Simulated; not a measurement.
# Cl on the 1x1 (01-12) surface of corundum (cut with top plane 2 O), one in a 1x1 cell, started at the site 'hollow O'

Host crystal: corundum, with a band gap (PBE, scalar-relativistic without spin-orbit coupling).

The numbers are results of r2SCAN, at the PBE geometry and the start's symmetry (plane waves to 500 eV, PAW), not measurements.

Slab: 31 atoms, 9.1 Å thick at the start under the adsorbate (thin: gaps and levels are the slab's own); k 4x4x1, smearing 0.01 eV, dipole-corrected; single point; no symmetry held, on the structure that PBE left; spin-polarised, ending with about 1.0 μB a cell; orders that need a larger cell were not tried, no spin-orbit, no U, no dispersion correction. The program's check for a lower electronic state was not made. At the end it is bonded to Al. In PBE it is, or lies within 0.03 eV of, the lowest of the starts that converged; the order may differ at this level.

| Quantity | Value |
|---|---|
| adsorption energy against ½ Cl2(g) at the same level | -69 meV |
| gap of the slab on its k-mesh | 0.38 eV |
| highest filled level below the top vacuum level | 7.70 eV |
| change of the step from the bottom to the top vacuum level, against the clean slab | 1.08 eV |
| height of the binding atom over the mean of the host atoms within 0.3 Å of the top one | 1.810 Å |
| magnetic moment of the cell | 1.00 μB |
| nearest host atoms of the binding atom | Al at 2.30 Å, O at 2.73 Å, O at 3.00 Å |
| caution | the clean host was not checked against rearrangement in a larger or rattled cell |
| note | in the relaxation the adsorbate left its starting site by 2.2 Å |
| cost | around 6 core-minutes (rough) |

A negative adsorption energy means that the adsorbate is more stable on the surface than in its reference.
